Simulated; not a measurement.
## Relaxation of the atoms of RuO2 (P4_2/mnm, 6 atoms in the cell) at several settings

```
CELL_PARAMETERS angstrom
      4.51477     0.00000     0.00000
      0.00000     4.51477     0.00000
      0.00000     0.00000     3.13374
ATOMIC_POSITIONS crystal
  Ru 0.50000 0.50000 0.50000
  Ru 0.00000 0.00000 0.00000
  O  0.80544 0.19456 0.50000
  O  0.19456 0.80544 0.50000
  O  0.30544 0.30544 0.00000
  O  0.69456 0.69456 0.00000
```

Base: PBE run with an electronic-structure code. Its settings: basis.ecutwfc = 30.9 Ry; kpoints.mp_grid.grid = 5 5 7; hamiltonian.xc = pbe; hamiltonian.pseudopotentials = {kind: paw} (the program's default PAW files); scf.occupations.method = cold; scf.occupations.width = 0.0037 Ry. Starting volume 10.65 Å³ per atom.

Each line gives the change from the base single point and the result:

- relax: default → atoms: pressure -0.51 GPa; relaxation steps 3; free energy against the base single point -0.2 meV/atom.
- atoms moved at random; relax: default → atoms; relax.f_tol: default → 0.03 eV/Å: pressure -0.52 GPa; largest force (vector length) 0.015 eV/Å; relaxation steps 4; free energy against the base single point -0.1 meV/atom.
- atoms moved at random; relax: default → atoms; relax.f_tol: default → 0.005 eV/Å: pressure -0.51 GPa; relaxation steps 5; free energy against the base single point -0.2 meV/atom.

The starting cell comes from a database of computed structures (which also holds hypothetical and non-ambient phases and stackings), without a prior relaxation at this level. Its lattice was rescaled by a random factor within 2.5 % of one. Spin polarisation is off. The program's pressure includes its estimate of the finite-basis (Pulay) stress.

Keys are those of the program.
